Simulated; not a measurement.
Starting geometry of a relaxation of a model of amorphous Hf₁₈O₃₆H, as a machine-learned potential (CHGNet) left it. It is a model cell: composition and starting density were chosen by hand, and all elements were melted together. Formal charges leave 1 electron over.

```
Hf18HO36
1.0
    8.89627     0.00000     0.00000
    0.00000     8.89627     0.00000
    0.00000     0.00000     8.89627
Hf O H
18 36 1
Direct
  0.16191   0.11927   0.89809
  0.52856   0.68907   0.21866
  0.41562   0.21616   0.57664
  0.36841   0.02743   0.23326
  0.96792   0.81574   0.76388
  0.68167   0.54707   0.60743
  0.08570   0.05511   0.49346
  0.80528   0.34025   0.90248
  0.12044   0.45307   0.69331
  0.67647   0.32065   0.30640
  0.95324   0.66204   0.36392
  0.06866   0.31648   0.14661
  0.80486   0.94512   0.08555
  0.35371   0.79197   0.51919
  0.45583   0.40969   0.95107
  0.18535   0.72465   0.05528
  0.72763   0.96995   0.45036
  0.54326   0.97574   0.83355
  0.54449   0.92866   0.06878
  0.79919   0.50448   0.40402
  0.96038   0.12012   0.03871
  0.07809   0.56063   0.18770
  0.35298   0.41091   0.74749
  0.46839   0.20897   0.33376
  0.35477   0.10109   0.77623
  0.28841   0.27259   0.04797
  0.17583   0.25574   0.58105
  0.61532   0.21890   0.91678
  0.46357   0.80130   0.71193
  0.14807   0.15129   0.28429
  0.38745   0.62162   0.02480
  0.84225   0.36909   0.12676
  0.87837   0.42332   0.69211
  0.97894   0.81445   0.00434
  0.13544   0.83895   0.58712
  0.05440   0.34002   0.90244
  0.87142   0.16750   0.49330
  0.30229   0.78807   0.26530
  0.24447   0.95475   0.03252
  0.75140   0.74999   0.21297
  0.65052   0.50416   0.84310
  0.12001   0.64910   0.82968
  0.02292   0.03540   0.73874
  0.31631   0.01828   0.47325
  0.81345   0.75220   0.58599
  0.73260   0.09585   0.25721
  0.94594   0.90321   0.36468
  0.60170   0.06252   0.61837
  0.10228   0.56952   0.50335
  0.76011   0.90967   0.85906
  0.56083   0.45994   0.17199
  0.50601   0.62431   0.44748
  0.59957   0.35128   0.53657
  0.53227   0.89277   0.36699
  0.86145   0.24226   0.57551
```

These are PBE, scalar-relativistic without spin-orbit coupling (plane waves to 420 eV, PAW) values and carry that method's errors. Sampling: the zone centre alone; Fermi-Dirac width 0.02 eV; collinear spin, started from a total moment of 1 μB (at the end a net moment of 1.0 μB). The cell may change its volume, not its shape.

Bonds are counted up to Hf-Hf 3.34 Å, Hf-O 2.56 Å, Hf-H 2.27 Å, O-O 1.58 Å, O-H 1.16 Å, H-H 0.90 Å. Two cations that share two anions don't count as bonded, nor two that share one unless they lie closer than Hf-Hf 3.25 Å.

Task: What does the relaxation do?

Result: The energy falls by 24 meV/atom in 31 steps, and the largest force component goes from 0.68 to 0.021 eV/Å. Self-consistency was reached. The volume changes by -4.2 %, to 674.8 Å³ (the energy change holds a step of up to some meV/atom where a fresh plane-wave basis is taken at the new cell). Stress components of up to 1.7 GPa stay. Mean coordination at one set of cut-offs (metal atoms count anions alone where O, N, F or Cl are present): Hf 6.17 to 6.39, O 3.11 to 3.22, H 1.00 to 1.00. A later run seeded with moments kept them.

Task: Which 6 atoms move most, and how (Å, apart from the cell's own change and a common shift)?

Result: 
| atom | dx | dy | dz |
|---|---|---|---|
| O35 | -0.45 | -0.14 | -0.41 |
| O36 | 0.35 | 0.21 | 0.32 |
| O33 | 0.30 | -0.35 | 0.17 |
| Hf6 | -0.40 | 0.20 | 0.05 |
| Hf14 | -0.30 | -0.25 | -0.20 |
| Hf12 | 0.24 | 0.30 | 0.20 |
